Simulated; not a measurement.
**HgTe: carrier doping**

The reference is HgTe (space group P3_121, No. 152; a = 4.7482 Å, c = 10.4052 Å; a cell from a computed database, its experimental status unchecked; made of chains).

Carriers are added at fixed cell with a uniform background; the Fermi–Dirac width is that of 300 K.

Method: PBE (plane waves to 420 eV, PAW, no spin-orbit coupling), earlier PAW set.

Notes on the quantities. Fermi level from band edge: Fermi level relative to the doped band's edge (positive inside the band; to 0.05 eV).

| variant | Fermi level from band edge | gap between the host's bands | largest internal atomic displacement |
|---|---|---|---|
| undoped | – | 0.65 eV | – |
| electrons 2.0×10^21 cm⁻³ | +0.80 eV | zero | 0.308 Å |
| electrons 3.0×10^21 cm⁻³ | – | zero | 0.463 Å |
| electrons 5.0×10^21 cm⁻³ | +0.65 eV | 0.13 eV | 0.252 Å |
| holes 2.0×10^21 cm⁻³ | +0.30 eV | 0.65 eV | 0.024 Å |
| holes 3.0×10^21 cm⁻³ | +0.40 eV | 0.67 eV | 0.026 Å |
| holes 5.0×10^21 cm⁻³ | +0.50 eV | 0.69 eV | 0.030 Å |

Charged cell with a jellium background: band edges are those of the host's band count, energies are not comparable with the neutral cell, and many-body gap narrowing is missing. With Hg and Te present, leaving out spin-orbit coupling can change the band edges. Stability against distortions was not tested. The final runs are not spin-polarised. No dispersion term is included, though the crystal is made of layers, chains or molecules, so its spacings can come out too wide. Gaps under 0.05 eV, about the width of the smearing, are given as zero. This is not the structure that HgTe has at room temperature and ambient pressure.

The program is a code for electronic structure.
